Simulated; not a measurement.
Subject: the strain energy of AlAs, cell A over cell B. The value is E(A) − E(B), in meV per atom.

A: AlAs (wurtzite, P6₃mc), 4 atoms in the cell, strained: lattice held at the given values; this is a cell whose start was taken from, or built on, an entry of a structure database, and that this text hasn't matched to a measured one, k-point mesh 8×8×5 on the run's own vectors.
```yaml
crystal:
  lattice:
    - [4.16249, 0.00000, 0.00000]
    - [-2.08124, 3.60482, 0.00000]
    - [0.00000, 0.00000, 6.44624]
  atoms:
    - { symbol: Al, position: [0.33333, 0.66667, 0.99636] }
    - { symbol: Al, position: [0.66667, 0.33333, 0.49636] }
    - { symbol: As, position: [0.33333, 0.66667, 0.37964] }
    - { symbol: As, position: [0.66667, 0.33333, 0.87964] }
```

B: AlAs (wurtzite, P6₃mc), 4 atoms in the cell, strained: lattice held at the given values; this is a cell whose start was taken from, or built on, an entry of a structure database, and that this text hasn't matched to a measured one, k-point mesh 9×9×5 on the run's own vectors.
```yaml
crystal:
  lattice:
    - [4.00239, 0.00000, 0.00000]
    - [-2.00119, 3.46617, 0.00000]
    - [0.00000, 0.00000, 6.57780]
  atoms:
    - { symbol: Al, position: [0.33333, 0.66667, 0.00075] }
    - { symbol: Al, position: [0.66667, 0.33333, 0.50075] }
    - { symbol: As, position: [0.33333, 0.66667, 0.37525] }
    - { symbol: As, position: [0.66667, 0.33333, 0.87525] }
```

Computed with an electronic-structure code (plane waves, PAW), the program's default PAW set, cutoff 420 eV. The structures are at rest with PBE, within the held lattices; other levels are single points on them. HSE06 runs on coarser k-point meshes, mended by the PBE difference between the two meshes. Neutral cells; Fermi-Dirac smearing of at most 0.05 eV in the solids, energies taken to zero width. The lattices are those relaxed with PBE or held as stated, so at other levels the solids can be strained, which adds to the spread. A dispersion term (D3(BJ), or D4 for r2SCAN) was computed beside these levels and is taken off wherever the name lacks it. The PAW files were made for PBE and serve at the other functionals too. Space groups of crystals are read within 0.01 Å. No zero-point or thermal terms.

**Question.** What is the computed value (PBE)?

**Answer.** 18 meV/atom for A less B, so AlAs (wurtzite, P6₃mc) (B) lies lower.

**Question.** What do the other levels give, and how wide is the spread?

**Answer.** 
| Level | value (meV/atom) | less PBE |
|---|---|---|
| HSE06 | 34 | 16 |

The levels shown span 16 meV/atom, from PBE (18) to HSE06 (34).

The program is a code for electronic structure.
